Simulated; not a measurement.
Base system: PtS₂ in the CdI2 type structure (space group P-3m1, No. 164; a = 3.560 Å, c = 4.382 Å; layered; relaxed with 0.1 eV smearing). At this level the layers are pulled much closer together than in real PtS₂, and the cell is metallic, whereas the real crystal is a semiconductor; the energies and pressures below belong to this collapsed cell.

Method: PBEsol-D3(BJ) (PAW; 420 eV plane waves; scalar-relativistic without spin-orbit coupling).

Strains are applied to the cell and any free atomic positions relax.

One change was made to it. Results:

The energy goes up by 18 meV/atom; the pressure (mean of the normal stresses, compression positive) goes from zero to -5.5 GPa.

Task: Which of these changes matches the shifts?
(A) isotropic strain −0.50 %
(B) isotropic strain +2.00 %
(C) isotropic strain +0.50 %

Result: B, isotropic strain +2.00 %. For comparison, the energy relative to the base in the other runs: isotropic strain +0.50 % gives +1.2 meV/atom; isotropic strain −0.50 % gives +1.2 meV/atom.

Stability against distortions was not tested. All final runs are without spin polarisation.
